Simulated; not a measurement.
Surface energy of the (111) surface of silicon in its 1x1 cell, relaxed from an ideal cut (the real face may reconstruct), outermost plane spacing 0.79 Å in the ideal cut, worked from total energies, which count from the potentials' own zero.

Computed with PBE (plane waves to 420 eV, PAW).

Slab: 4 atoms, 3.9 Å thick at the start (only two bilayers, so the two faces interact: the surface energy, gaps and levels are this slab's own, not converged with thickness); k 8x8x1, smearing 0.025 eV, dipole-corrected; all atoms relaxed; symmetry of the start imposed; no spin (no spin-polarised run to compare, though such a face may carry moments), no spin-orbit, no U. The slab's gap on its mesh is only 0.01 eV, less than the smearing.

```tsv
quantity	value
slab, Si4	-2541.1882 eV
bulk cell, Si2, on the slab's in-plane mesh	-1271.6165 eV
area of one face	12.956 Å²
```

### Question
What surface energy follows, as the mean over the slab's two faces?

### Answer
the slab holds N = 2 bulk cells, so E(slab) − N·E(bulk) = 2.045 eV. Divided by 2A = 25.91 Å² this is 78.9 meV/Å², and with 1 eV/Å² = 16.02 J/m², γ = 1.26 J/m² for this thin slab; a thick crystal's face can differ clearly.
